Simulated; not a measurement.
Base system: CsSnI3 in the cubic perovskite structure (space group Pm-3m, No. 221).

```
CELL_PARAMETERS angstrom
      6.22511     0.00000     0.00000
      0.00000     6.22511     0.00000
      0.00000     0.00000     6.22511
ATOMIC_POSITIONS crystal
  Cs 0.00000 0.00000 0.00000
  Sn 0.50000 0.50000 0.50000
  I  0.00000 0.50000 0.50000
  I  0.50000 0.50000 0.00000
  I  0.50000 0.00000 0.50000
```

Cartesian axes are those of the cell as printed.

Calculations: r2SCAN (PAW, no SOC), earlier PAW set.

Perturbation: uniaxial strain ε_yy = +2.47 %, all other strain components held at zero, atoms relaxed at fixed cell.

Q: Predict the stress tensor and what it implies for the stiffness.

A: Stress of the strained cell less that of the base (GPa, compression positive):
```
  -0.13    0.00    0.00
   0.00   -0.89    0.00
   0.00    0.00   -0.13
```

Then −Δσ_ii/ε with ε = 0.0247 gives secant stiffness values (nonlinear terms included at this strain): C22 ≈ 36 GPa.

Stability against distortions was not tested. Many cubic perovskites are stable only at high temperature; tilts and polar distortions were not tested.
